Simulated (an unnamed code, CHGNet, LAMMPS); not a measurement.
**How well does each level of theory give the c axis length of L1₀ (CuAu-type) CoPt?**

Reference value: 3.707 Å (measured, temperature not stated, no zero-point or thermal correction; as tabulated in Karoui et al. (2013), arXiv:1204.5845).

Question: What do Lennard-Jones jacobson2022, CHGNet-r²SCAN, LDA, PBE, RPBE, rVV10, r²SCAN give, and how far is each from the reference?

Answer: 
```csv
level (code),value (Å),difference (%)
Lennard-Jones jacobson2022 (LAMMPS),3.525,-4.91
CHGNet-r²SCAN,3.573,-3.61
LDA (unnamed code),3.618,-2.40
PBE (unnamed code),3.728,+0.57
RPBE (unnamed code),3.763,+1.51
rVV10 (unnamed code),3.750,+1.16
r²SCAN (unnamed code),3.732,+0.67
```

Leaving aside Lennard-Jones jacobson2022 (doubt noted below): The reference's temperature isn't stated, so close values are not ranked against it. Off by more than 1.75 %, or 2.45 % on the side where a correction would as a rule narrow the miss (bounds picked here): CHGNet-r²SCAN (-3.61 %).

The measured value isn't corrected to a static lattice, so vibrations enter the comparison. Spin-polarised runs: LDA (parallel moments), PBE (parallel moments), RPBE (parallel moments), rVV10 (parallel moments), r²SCAN (parallel moments). Density-functional levels without +SOC have no spin–orbit coupling. Lennard-Jones jacobson2022: the pair parameters belong to the elements and are mixed by rule. Cutoffs differ between the levels. The unnamed code's density-functional and Hartree–Fock values are scalar-relativistic unless marked +SOC, with PAW data made under PBE.

Empirical potentials (Lennard-Jones jacobson2022) are fitted to chosen data: where that held the value shown, agreement is built in, and what lay outside the fit can be far off. Machine-learned potentials (CHGNet-r²SCAN) are trained on DFT data: a solid inside that data is no test of them.

Differences are worked out from the printed values.

The unnamed code is a first-principles code.
